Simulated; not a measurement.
Base system: Al$_{2}$O$_{3}$ in the corundum structure (space group R-3c, No. 167; a = 4.809 Å, c = 13.124 Å (hexagonal axes)).

The values are results of PBE/PAW, spin-orbit coupling left out, not measurements.

For the base:

```
Property                                       Value
-----------------------------  ---------------------
Shortest interatomic distance             3.542 bohr
Width of the top valence band                0.60 eV
Valence-band top at Γ          0.00, -0.03, -0.03 eV
```

It is then changed as follows: cell and atoms relaxed at a pressure of 22.5 GPa.

Question: Predict the new shortest interatomic distance, width of the top valence band and valence-band top at Γ.

Answer: The shortest interatomic distance decreases by 0.097 bohr, from 3.542 bohr to 3.445 bohr; the width of the top valence band grows by 0.12 eV (0.60 eV → 0.72 eV); the valence-band top at Γ (three highest levels, from the VBM) becomes 0.00, -0.09, -0.09 eV (base: 0.00, -0.03, -0.03 eV).

The levels and masses belong to the bands next to the band gap. Load acts through the strain it causes; cell and atoms are relaxed under it. Stability against distortions was not tested. Competing high-pressure phases were not computed.
